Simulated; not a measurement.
Functionals compared on O on the 1x1 (10-10) surface of wurtzite AlN (cut with top plane Al + N), one in a 2x1 cell, started at the site 'top Al', in the program (plane waves, PAW). The structure was relaxed with PBE; the other rows are single points on it, each with its references at the same level. Cutoff 420 eV (500 eV for r2SCAN). The points keep PBE's geometry, so the relaxation of a polaron and the settling of charge on one site are left out.

Host crystal: wurtzite AlN, with a band gap (PBE, scalar-relativistic without spin-orbit coupling).

Model: 33-atom slab, 8.9 Å thick at the start under the adsorbate (thin: gaps and levels are the slab's own), 3x4x1 mesh, Fermi-Dirac 0.01 eV, dipole correction, 16 atoms held, the rest relaxed; held to the start's symmetry, so lower structures may exist; spin-polarised, no spin-orbit, no U, no dispersion correction. The cell's total moment went to zero, as a sum of opposite moments that cancel. It is one chosen start, not shown to be the lowest state of the adsorbate. These notes are the PBE run's. RPBE: The program's check for a lower electronic state was not made. r2SCAN: The program's check for a lower electronic state was not made. Adsorption energies are against ½ O2(g). A negative adsorption energy means that the adsorbate is more stable on the surface than in its reference. The rows end in different magnetic states, so their differences aren't the functional's alone. RPBE's state has a net moment, while the zeros of PBE and r2SCAN are sums of opposite moments (absolute magnetisation 2.07 μB in r2SCAN), not non-magnetic states. The near equality of PBE and RPBE thus compares two different spin states.

```csv
functional,adsorption energy (eV),magnetic moment of the cell (μB)
PBE,0.45,0.00
RPBE,0.46,2.00
r2SCAN,0.02,0.00
```

The program is a code for electronic structure.
